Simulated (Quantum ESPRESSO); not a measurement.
Input and output of a self-consistent single point for Nb3Sn (Pm-3n, 8 atoms in the cell) (Quantum ESPRESSO).

Method: PBE, PseudoDojo standard norm-conserving (PBE) pseudopotentials (plane waves; Quantum ESPRESSO 7.5).

```
CELL_PARAMETERS angstrom
      5.27300     0.00000     0.00000
      0.00000     5.27300     0.00000
      0.00000     0.00000     5.27300
ATOMIC_POSITIONS crystal
  Sn 0.00000 0.00000 0.00000
  Sn 0.50000 0.50000 0.50000
  Nb 0.25000 0.00000 0.50000
  Nb 0.50000 0.75000 0.00000
  Nb 0.75000 0.00000 0.50000
  Nb 0.50000 0.25000 0.00000
  Nb 0.00000 0.50000 0.75000
  Nb 0.00000 0.50000 0.25000
```

Reference input (self-consistent single point, DFT, PBE, plane waves, PseudoDojo standard norm-conserving (PBE) pseudopotentials): ecutwfc = 85 Ry; occupations = smearing; smearing = gauss; degauss = 0.0147 Ry; potentials = {Sn: Sn.upf, Nb: Nb.upf}; K_POINTS = automatic 5 5 5 0 0 0; conv_thr = 1e-10 Ry; mixing_beta = 0.7. This run's input differs from it in these lines:

```diff
@@ -13,5 +13,3 @@
   ecutwfc = 85
-  occupations = 'smearing'
-  smearing = 'gauss'
-  degauss = 0.0147
+  occupations = 'tetrahedra_opt'
 /
```

Log, with long lists cut:

```
     Self-consistent Calculation

     iteration #  1     ecut=    85.00 Ry     beta= 0.70

     Threshold (ethr) on eigenvalues was too large:
     Diagonalizing with lowered threshold

     total energy              =   -1062.72704321 Ry
     estimated scf accuracy    <       0.58748615 Ry

     iteration #  2     ecut=    85.00 Ry     beta= 0.70

     total energy              =   -1062.84493781 Ry
     estimated scf accuracy    <       0.10350832 Ry

     iteration #  3     ecut=    85.00 Ry     beta= 0.70

     total energy              =   -1062.87299655 Ry
     estimated scf accuracy    <       0.00712699 Ry

   [... 5 blocks of this kind left out ...]

     iteration #  9     ecut=    85.00 Ry     beta= 0.70

     total energy              =   -1062.87451170 Ry
     estimated scf accuracy    <          3.9E-10 Ry

     iteration # 10     ecut=    85.00 Ry     beta= 0.70
     End of self-consistent calculation

     the Fermi energy is    17.6234 ev

!    total energy              =   -1062.87451170 Ry
     estimated scf accuracy    <          2.3E-12 Ry

     convergence has been achieved in  10 iterations

     Forces acting on atoms (cartesian axes, Ry/au):

     atom    1 type  1   force =     0.00000000    0.00000000    0.00000000
   [... zero for the other atoms too ...]

     Total force =     0.000000     Total SCF correction =     0.000000

          total   stress  (Ry/bohr**3)                   (kbar)     P=       46.22
   0.00031417   0.00000000   0.00000000           46.22        0.00        0.00
   0.00000000   0.00031417   0.00000000            0.00       46.22        0.00
   0.00000000   0.00000000   0.00031417            0.00        0.00       46.22

   JOB DONE.
```

The run converged in 10 iterations. Against the reference run the free energy rises by 20.4 meV/atom and the pressure goes from 4.77 to 4.62 GPa. Much of the energy shift is the smearing's −TS term, which the tetrahedron method doesn't have, and not a change in the material. Both runs use one coarse 5×5×5 mesh, so the rest of the shift and the small change in pressure may be mesh error.

The starting cell comes from a database of published, mostly measured structures (it also holds non-ambient and calculated ones), without a prior relaxation at this level. Spin polarisation is off. With a pressure of about 5 GPa the cell is away from its equilibrium volume at this level.

Cost on one core of a shared machine: roughly 3 min.
